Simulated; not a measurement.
# Alloy series in Ti

Consider Ti in the hcp (Mg type) structure (space group P6_3/mmc, No. 194; a = 2.936 Å, c = 4.636 Å).

The other end (x = 1) is Hf in the hcp (Mg type) structure (space group P6_3/mmc, No. 194): 22.35 Å³/atom, gap zero.

Hf replaces a fraction x of Ti; each row is one arrangement (x, atoms in the cell, starting space group or random), fully relaxed.

The values are results of r2SCAN (PAW, no SOC), not measurements.

Candidates:
(a) x(Hf) = 0.25, 8 atoms, Pmm2
(b) x(Hf) = 0.167, 6 atoms, P-62m
(c) x(Hf) = 0.5, 8 atoms, P2_1/m

Before the change:

The volume per atom is 17.30 Å³.

Q: Order them by volume per atom, highest first.

A: (c) x(Hf) = 0.5, 8 atoms, P2_1/m (19.84 Å³), (a) x(Hf) = 0.25, 8 atoms, Pmm2 (18.62 Å³), (b) x(Hf) = 0.167, 6 atoms, P-62m (18.16 Å³)

These are small ordered cells, not random alloys; other orderings at the same x differ. Stability against distortions was not tested. The final runs are not spin-polarised.
